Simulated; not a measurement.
Consider the following.

Host crystal: zinc-blende GaAs, with a band gap (PBE, scalar-relativistic without spin-orbit coupling).

End structure of Li on the 1x1 (110) surface of zinc-blende GaAs (cut with top plane As + Ga), one in a 2x1 cell, started at the site 'bridge As-Ga (span 5.0 Å)':

```xyz
21
Lattice="8.1256 0.0000 0.0000 0.0000 5.7457 0.0000 0.0000 0.0000 27.5000" Properties=species:S:1:pos:R:3 pbc="T T T"
As     0.0000     4.3789     9.4555
As     4.0628     4.3789     9.4555
Ga     2.0314     3.1768    10.1415
Ga     6.0942     3.1768    10.1415
As     2.0314     1.3033    11.7237
As     6.0942     1.3033    11.7237
Ga     0.0000    -0.1442    11.6457
Ga     4.0628    -0.1442    11.6457
As    -0.0006     4.1819    13.7084
As     4.0648     4.2489    13.7876
Ga     2.0548     2.7657    13.7586
Ga     6.0738     2.7552    13.7680
As     2.0068     1.3416    15.8337
As     6.1034     1.3239    15.8392
Ga    -0.0046    -0.2505    15.7723
Ga     4.0456    -0.1169    15.8973
As     0.0115     4.3734    18.0714
As     4.0624     4.4897    18.1396
Ga     2.1252     3.2446    17.4251
Ga     6.0194     3.3890    17.2126
Li    -0.0512     1.4212    17.9207
```

Slab: 21 atoms, 8.6 Å thick at the start under the adsorbate (thin: gaps and levels are the slab's own); k 3x4x1, smearing 0.01 eV, dipole-corrected; 8 atoms held, the rest relaxed; no symmetry held; spin-polarised, no spin-orbit, no U, no dispersion correction. The starting moment vanished. At the end its four nearest host atoms are 2 As + 2 Ga, at 2.72 to 2.88 Å, with others barely farther away. In PBE this state lies 0.06 eV over the lowest of the starts that converged ('top Ga').

A negative adsorption energy means that the adsorbate is more stable on the surface than in its reference.

Question: Predict the change of the step from the bottom to the top vacuum level, against the clean slab from PBE.

Answer: -0.55 eV

Question: What is the computed adsorption energy against an atom of bcc Li (PBE)?

Answer: -0.18 eV
